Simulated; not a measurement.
# Short convergence ladders for Zn (P6_3/mmc, 2 atoms in the cell)

```xyz
2
Lattice="1.3366 -2.3151 0.0000 1.3366 2.3151 0.0000 0.0000 0.0000 4.9748" Properties=species:S:1:pos:R:3 pbc="T T T"
Zn     1.3366     0.7717     1.2437
Zn     1.3366    -0.7717     3.7311
```

Base method: PBE (plane waves, PAW).

Base settings: basis.ecutwfc = 420 eV; kpoints.mp_grid.grid = 14 14 7; hamiltonian.xc = pbe; hamiltonian.pseudopotentials = {kind: paw} (the program's default PAW files); scf.occupations.method = gaussian; scf.occupations.width = 0.1 eV.

The count of work is k-points × plane waves × bands × iterations; it is no time. Core times come from one kind of shared machine, to one figure; runs under 30 s give none.

**The force threshold of a relaxation**

On Zn (P-3m1, 2 atoms in the cell): one atom moved by 0.15 angstrom.

In this ladder: relax = atoms.

The mesh stays at the base's, so the ladder's end is converged at best in this setting alone.

Only quantities that move along the ladder and can be compared are tabulated.

```tsv
relax.f_tol	free energy less the last step's (meV/atom)	largest force left (eV/Å)	relaxation steps
0.2 eV/Å	1.57	0.1149	2
0.1 eV/Å	0.00	0.0030	3
0.05 eV/Å	0.00	0.0029	3
0.03 eV/Å	0.00	0.0028	3
0.02 eV/Å	0.00	0.0027	4
0.01 eV/Å	0.00	0.0027	4
0.005 eV/Å	0.00	0.0026	4
0.002 eV/Å	0.00	0.0001	5
0.001 eV/Å	0.00	0.0001	5
```

Coarsest relax.f_tol that holds the largest force left within 0.005 eV/Å of the last step, with all finer ones: 0.1 eV/Å; the step before is off by 0.11 eV/Å.

Coarsest relax.f_tol that holds the free energy within 0.05 meV/atom of the last step, with all finer ones: 0.1 eV/Å; the step before is off by 1.6 meV/atom.

**The size of a vacancy's supercell**

On Zn (P6_3/mmc, 2 atoms in the cell), and larger cells.

Steps: 1 x 1 x 1 supercell, one Zn atom taken out, nothing relaxed; 2 x 1 x 1 supercell, one Zn atom taken out, nothing relaxed; and so on, with the mesh thinned roughly in proportion, rounded to whole numbers (14 14 7 becomes 7 7 4 at 2 x 2 x 2 and 5 5 4 at 3 x 3 x 2). The k-point density so varies from step to step, and changes in the vacancy energy can hold some mesh error besides the effect of size.

Only quantities that move along the ladder and can be compared are tabulated.

| atoms | unrelaxed vacancy energy (eV) | count of work / last | core time / last (rough) |
|---|---|---|---|
| 2 | 0.340 | 0.013 | – |
| 4 | 0.478 | 0.062 | – |
| 8 | 0.603 | 0.060 | – |
| 16 | 0.610 | 0.18 | 0.06 |
| 24 | 0.544 | 0.91 | 0.3 |
| 36 | 0.517 | 0.57 | 0.3 |
| 54 | 0.478 | 1.0 | 1 |

State of the unrelaxed vacancy energy at the end of the ladder: still drifting one way, by 0.066 eV over the last two steps, so the last step is no safe reference.

On the base run: the starting cell has typed, rounded lattice constants, without a prior relaxation at this level. Its lattice was rescaled by up to half a per cent.

Keys are those of the program.
